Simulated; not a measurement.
Consider the formation energy of the neutral V_Al in AlN (wurtzite, P6₃mc). Reaction: 36 AlN (wurtzite) → cell A + Al (fcc).

Cell A: a supercell of 72 sites of AlN (wurtzite, P6₃mc) with one empty Al site amid 4 N; an odd number of electrons; spin state with PBE: parallel moments, net moment 3.0 μB a cell, k-point mesh 3×3×2.
```
CELL_PARAMETERS angstrom
      9.38928     0.00000     0.00000
     -4.69464     8.13136     0.00000
      0.00000     0.00000    10.03480
ATOMIC_POSITIONS crystal
  Al 0.10959 0.22374 0.49886
  N  0.22222 0.11111 0.46190
  N  0.09930 0.23403 0.18400
  Al 0.22222 0.11111 0.74624
  Al 0.11174 0.22160 0.99723
  N  0.22222 0.11111 0.93847
  N  0.11029 0.22304 0.69078
  Al 0.22498 0.44670 0.25145
  Al 0.11088 0.55544 0.49974
  N  0.22282 0.44539 0.44095
  N  0.11175 0.55587 0.19067
  Al 0.22251 0.44520 0.74942
  Al 0.11147 0.55573 0.99989
  N  0.22284 0.44516 0.93935
  N  0.11081 0.55540 0.69001
  Al 0.22498 0.77828 0.25145
  Al 0.10959 0.88585 0.49886
  N  0.22282 0.77743 0.44095
  N  0.09930 0.86527 0.18400
  Al 0.22251 0.77731 0.74942
  Al 0.11174 0.89014 0.99723
  N  0.22284 0.77768 0.93935
  N  0.11029 0.88725 0.69078
  Al 0.55505 0.10835 0.25145
  Al 0.44748 0.22374 0.49886
  N  0.55591 0.11052 0.44095
  N  0.46806 0.23403 0.18400
  Al 0.55602 0.11082 0.74942
  Al 0.44319 0.22160 0.99723
  N  0.55566 0.11049 0.93935
  N  0.44608 0.22304 0.69078
  Al 0.55505 0.44670 0.25145
  Al 0.44461 0.55589 0.50037
  N  0.55591 0.44539 0.44095
  N  0.44493 0.55652 0.19042
  Al 0.55602 0.44520 0.74942
  Al 0.44441 0.55549 0.99947
  N  0.55566 0.44516 0.93935
  N  0.44462 0.55591 0.69031
  Al 0.55556 0.77778 0.24987
  Al 0.44461 0.88872 0.50037
  N  0.55556 0.77778 0.44048
  N  0.44493 0.88841 0.19042
  Al 0.55556 0.77778 0.75018
  Al 0.44441 0.88892 0.99947
  N  0.55556 0.77778 0.94056
  N  0.44462 0.88871 0.69031
  Al 0.88663 0.10835 0.25145
  Al 0.77789 0.22245 0.49974
  N  0.88794 0.11052 0.44095
  N  0.77746 0.22158 0.19067
  Al 0.88813 0.11082 0.74942
  Al 0.77760 0.22186 0.99989
  N  0.88817 0.11049 0.93935
  N  0.77793 0.22253 0.69001
  Al 0.88889 0.44444 0.24940
  Al 0.77789 0.55544 0.49974
  N  0.88889 0.44444 0.44015
  N  0.77746 0.55587 0.19067
  Al 0.88889 0.44444 0.75004
  Al 0.77760 0.55573 0.99989
  N  0.88889 0.44444 0.94087
  N  0.77793 0.55540 0.69001
  Al 0.88663 0.77828 0.25145
  Al 0.77744 0.88872 0.50037
  N  0.88794 0.77743 0.44095
  N  0.77681 0.88841 0.19042
  Al 0.88813 0.77731 0.74942
  Al 0.77784 0.88892 0.99947
  N  0.88817 0.77768 0.93935
  N  0.77743 0.88871 0.69031
```

Reference: Al (fcc, Fm-3m), 1 atom in the cell, k-point mesh 26×26×26 on the run's own vectors. Conventional cell: a = b = c = 4.0410 Å, α = β = γ = 90.00°.

Reference: AlN (wurtzite, P6₃mc), 72 atoms in the cell, the relaxed perfect crystal repeated, atoms not moved again, k-point mesh 3×3×2 on the run's own vectors.

Computed with an electronic-structure code (plane waves, PAW), its PAW set soft_1, cutoff 420 eV. The structures are at rest with PBE, within the held lattices; other levels are single points on them. HSE06 runs on coarser k-point meshes, mended by the PBE difference between the two meshes. Some cells are metallic or hold partly filled levels, where a hybrid on a coarse mesh is less sure. Neutral cells; Fermi-Dirac smearing of at most 0.10 eV in the solids, energies taken to zero width. The lattices are those relaxed with PBE, so at other levels the solids can be strained, which adds to the spread. Larger cells are relaxed from a start prepared with the learned potential CHGNet, on a coarser mesh till forces fall under 0.03 eV/Å, which some starts already meet. A dispersion term (D3(BJ), or D4 for r2SCAN) was computed beside these levels and is taken off wherever the name lacks it. Space groups of crystals are read within 0.01 Å. No zero-point or thermal terms. Cells are local rest points, mostly with their start's symmetry. Spin states are those reached from the starting moments, not proven ground states. Values are for these cell sizes. Mesh and cell size may move defect energies by 0.1 eV or more. The value holds for the reservoirs listed; other chemical potentials shift it. Cell A has symmetry P3m1 within 0.02 Å and got no random move, so less symmetric positions, which may lie lower, weren't tried.

### Question
Estimate the value that PBE returns for this input.

### Answer
9.09 eV, for 36 AlN (wurtzite) → cell A + Al (fcc).

### Question
How does the value move with the functional?

### Answer
```
Method  value (eV)  less PBE
------  ----------  --------
HSE06         9.79      0.70
```

The levels shown span 0.70 eV, from PBE (9.09) to HSE06 (9.79).

The program is a quantum-chemistry and plane-wave code.
